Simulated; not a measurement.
BeS under load (space group I-4m2), PBEsol with spin-orbit coupling, rigid bands run with an electronic-structure code. Condition of this run: uniaxial stress zz = -1 GPa (compression positive) (the target of the relaxation). Band gap 2.84 eV, N_c = 1.38e19 cm⁻³ and N_v = 2.74e19 cm⁻³ at 300 K, conductivity masses along y (a = (0.00, 2.41, 2.44) Å; b = (2.41, 0.00, 2.44) Å; c = (2.41, 2.41, 0.00) Å) of 0.422 mₑ (electrons) and 0.737 mₑ (holes). Take k_BT = 0.02585 eV.

Q: Find the intrinsic carrier density and the intrinsic Fermi level.

A: n_i = √(N_c N_v) exp(−E_g/2k_BT) = 1.94e19 × exp(−54.93) = 2.7e-5 cm⁻³. The level lies (k_BT/2) ln(N_v/N_c) = 9 meV from mid-gap (positive towards the conduction band). Each 0.1 eV added to the gap lowers n_i by a factor of 6.9.

Q: What thermal injection velocity √(2k_BT/πm) limits a ballistic channel along the direction named?

A: 8.28e6 cm/s for electrons and 6.27e6 cm/s for holes, a ratio of √(m_h/m_e) = 1.32, for dilute carriers.

Q: A film of it is 3 nm thick, with its normal along the direction named. Estimate the confinement energies in an infinite well.

A: ħ²π²/(2m t²) = 0.376 eV·nm²/(m/mₑ × t²) gives 99.0 meV for electrons and 56.7 meV for holes, so the gap would widen to about 3.00 eV. Finite barriers and nonparabolic bands lower this, and with several valleys or bands the heaviest mass along the normal sets the lowest level, not this average.

Rigid bands with the computed gap; masses take one relaxation time for all states.
